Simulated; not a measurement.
The parent structure is TiC in the rock salt structure (space group Fm-3m, No. 225; relaxed with 0.1 eV smearing).

```
CELL_PARAMETERS angstrom
      0.00000     2.13046     2.13046
      2.13046     0.00000     2.13046
      2.13046     2.13046     0.00000
ATOMIC_POSITIONS crystal
  Ti 0.00000 0.00000 0.00000
  C  0.50000 0.50000 0.50000
```

Cartesian axes are those of the cell as printed.

Computed with LDA, no SOC.

Base values:

```
Property                        Result
-----------------------------  -------
Shortest interatomic distance  2.130 Å
```

Now apply this change: a pure shear with ε_xy = ε_yx = 0.0171, atoms relaxed at fixed cell.

Estimate the effect on the energy relative to the base.

The energy goes up by 6.3 meV/atom.

How does this affect the stress?

The stress (xx, yy, zz, yz, xz, xy; compression positive) amounts to (0.1, 0.1, 0.0, 0.0, 0.0, -6.1) GPa.

What happens to the shortest interatomic distance?

The shortest interatomic distance stays 2.130 Å.

The cells carry an imposed strain or load. Stability against distortions was not tested. The final runs are not spin-polarised.
